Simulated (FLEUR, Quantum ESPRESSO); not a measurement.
A FLEUR input for a self-consistent single point of Mg3Sb2 (P1, 5 atoms in the cell) (DFT, PBE, all-electron FLAPW (FLEUR), scalar-relativistic valence):

Input of the input generator:

```
Mg3Sb2 FLAPW
&input film=f /
4.3085756507 -7.4626719353 0.0000000000
4.3085756507 7.4626719353 0.0000000000
0.0000000000 0.0000000000 13.6627198810
1.0
1.0 1.0 1.0

5
12 -0.0155910000 -0.0115010000 0.0040710000
12 0.3225850000 0.6591390000 0.6362030000
12 0.6818130000 0.3468370000 0.3566820000
51 0.3348910000 0.6618340000 0.2324080000
51 0.6763020000 0.3436920000 0.7706360000

&comp jspins=1 /
&kpt div1=5 div2=5 div3=3 /
&end /
```

```xml
<?xml version="1.0" encoding="UTF-8" standalone="no"?>
<fleurInput fleurInputVersion="0.39">
   <comment>
      Mg3Sb2 FLAPW                                                                                        
   </comment>
   <calculationSetup>
      <cutoffs Kmax="4.1" Gmax="16.4" GmaxXC="16.4" numbands="0"/>
      <scfLoop itmax="60" minDistance="0.00001" maxIterBroyd="99" imix="Anderson" alpha="0.05" precondParam="0.0" spinf="2.0"/>
      <coreElectrons ctail="T" frcor="F" kcrel="0" coretail_lmax="0"/>
      <xcFunctional name="pbe" relativisticCorrections="F"/>
      <magnetism jspins="1"/>
      <soc l_soc="F" theta="0.0" phi="0.0" spav="F"/>
      <expertModes spex="0" secvar="F"/>
      <geometryOptimization l_f="T" forcealpha="1.0" forcemix="BFGS" epsdisp="0.00001" epsforce="0.00001"/>
      <ldaU l_linMix="F" mixParam="0.05" spinf="1.0"/>
   </calculationSetup>
   <cell>
      <bzIntegration valenceElectrons="60.0" mode="hist" fermiSmearingEnergy="0.00073499">
         <kPointListSelection listName="default-1"/>
         <!-- k-points included here -->
         <xi:include xmlns:xi="http://www.w3.org/2001/XInclude" href="kpts.xml"> </xi:include>
      </bzIntegration>
      <!-- symmetry operations included here -->
      <xi:include xmlns:xi="http://www.w3.org/2001/XInclude" href="sym.xml"> </xi:include>
      <bulkLattice scale="1.0">
         <bravaisMatrix>
            <row-1>    4.3085756506999999    -7.4626719353000004     0.0000000000000000</row-1>
            <row-2>    4.3085756506999999     7.4626719353000004     0.0000000000000000</row-2>
            <row-3>    0.0000000000000000     0.0000000000000000    13.6627198809999992</row-3>
         </bravaisMatrix>
      </bulkLattice>
   </cell>
   <atomSpecies>
      <species name="Magnesium (Mg)" element="Mg" atomicNumber="12">
         <mtSphere radius="1.92" gridPoints="677" logIncrement="0.017"/>
         <atomicCutoffs lmax="8" lnonsphr="6"/>
         <electronConfig flipSpins="F">
            <coreConfig>(1s1/2)</coreConfig>
            <valenceConfig>(2s1/2) (2p1/2) (2p3/2) (3s1/2)</valenceConfig>
         </electronConfig>
         <energyParameters s="3" p="3" d="3" f="4"/>
         <lo type="SCLO" l="0" n="2" eDeriv="0"/>
         <lo type="SCLO" l="1" n="2" eDeriv="0"/>
      </species>
      <species name="Antimony (Sb)" element="Sb" atomicNumber="51">
         <mtSphere radius="2.63" gridPoints="925" logIncrement="0.014"/>
         <atomicCutoffs lmax="10" lnonsphr="8"/>
         <electronConfig flipSpins="F">
            <coreConfig>(1s1/2) (2s1/2) (2p1/2) (2p3/2) (3s1/2) (3p1/2) (3p3/2) (4s1/2) (3d3/2) (3d5/2) (4p1/2) (4p3/2)</coreConfig>
            <valenceConfig>(5s1/2) (4d3/2) (4d5/2) (5p1/2) (5p3/2)</valenceConfig>
            <stateOccupation state="(5p1/2)" spinUp="0.5" spinDown="0.5"/>
            <stateOccupation state="(5p3/2)" spinUp="1.0" spinDown="1.0"/>
         </electronConfig>
         <energyParameters s="5" p="5" d="5" f="4"/>
         <lo type="SCLO" l="2" n="4" eDeriv="0"/>
      </species>
   </atomSpecies>
   <atomGroups>
      <atomGroup species="Magnesium (Mg)">
         <relPos label="                   1">-.0155910000 -.0115010000 .0040710000</relPos>
         <force calculate="T" relaxXYZ="TTT"/>
      </atomGroup>
      <atomGroup species="Magnesium (Mg)">
         <relPos label="                   2">.3225850000 -.3408610000 -.3637970000</relPos>
         <force calculate="T" relaxXYZ="TTT"/>
      </atomGroup>
      <atomGroup species="Magnesium (Mg)">
         <relPos label="                   3">-.3181870000 .3468370000 .3566820000</relPos>
         <force calculate="T" relaxXYZ="TTT"/>
      </atomGroup>
      <atomGroup species="Antimony (Sb)">
         <relPos label="                   4">.3348910000 -.3381660000 .2324080000</relPos>
         <force calculate="T" relaxXYZ="TTT"/>
      </atomGroup>
      <atomGroup species="Antimony (Sb)">
         <relPos label="                   5">-.3236980000 .3436920000 -.2293640000</relPos>
         <force calculate="T" relaxXYZ="TTT"/>
      </atomGroup>
   </atomGroups>
   <output dos="F" band="F" slice="F">
      <checks vchk="F" cdinf="F"/>
      <bandDOS minEnergy="-.5*Htr" maxEnergy="0.5*Htr" sigma="0.015" storeEVData="T"/>
      <vacuumDOS vacdos="F" integ="F" star="F" nstars="0" locx1="0.0" locy1="0.0" locx2="0.0" locy2="0.0" nstm="0" tworkf="0.0"/>
      <unfoldingBand unfoldBand="F" supercellX="1" supercellY="1" supercellZ="1"/>
      <plotting iplot="0" polar="F">
         <plot TwoD="T" vec1="  1.0  0.0  0.0" vec2="  0.0  1.0  0.0" vec3="  0.0  0.0  1.0" zero="  0.0  0.0  0.0" file="plot"/>
      </plotting>
      <chargeDensitySlicing numkpt="0" minEigenval="0.0" maxEigenval="0.0" nnne="0" pallst="F"/>
      <specialOutput eonly="F"/>
      <magneticCircularDichroism mcd="F" energyLo="-10.0" energyUp="0.0"/>
   </output>
  <!-- We include the file relax.xml here to enable relaxations (see documentation) -->
  <xi:include xmlns:xi="http://www.w3.org/2001/XInclude" href="relax.xml"> <xi:fallback/> </xi:include>
</fleurInput>
```

Give the Quantum ESPRESSO input for the same structure, mesh, smearing and functional.

One input that does it (others would too):

```fortran
&CONTROL
 calculation = 'scf'
 prefix = 'scf'
 outdir = './tmp/'
 pseudo_dir = './'
 verbosity = 'high'
 tprnfor = .true.
 tstress = .true.
/
&SYSTEM
 ibrav = 0
 nat = 5
 ntyp = 2
 ecutwfc = 40
 ecutrho = 200
 occupations = 'smearing'
 smearing = 'fermi-dirac'
 degauss = 0.00147
/
&ELECTRONS
 conv_thr = 1.0d-10
/
ATOMIC_SPECIES
Mg    24.3050  mg_pbe_v1.4.uspp.F.UPF
Sb   121.7600  sb_pbe_v1.4.uspp.F.UPF
ATOMIC_POSITIONS {crystal}
Mg   -0.0155910000   -0.0115010000    0.0040710000
Mg    0.3225850000    0.6591390000    0.6362030000
Mg    0.6818130000    0.3468370000    0.3566820000
Sb    0.3348910000    0.6618340000    0.2324080000
Sb    0.6763020000    0.3436920000    0.7706360000
K_POINTS {automatic}
5 5 3  0 0 0
CELL_PARAMETERS {angstrom}
   2.2800000000    -3.9490760000     0.0000000000
   2.2800000000     3.9490760000     0.0000000000
   0.0000000000     0.0000000000     7.2300000000
```

Basis, cutoffs, solver keys and any potentials are the target program's own. This input uses DFT, PBE, plane waves, GBRV 1.5 ultrasoft (PBE) pseudopotentials.

The starting cell has typed, rounded lattice constants, without a prior relaxation at this level. For this run, on top of that: atoms moved at random.
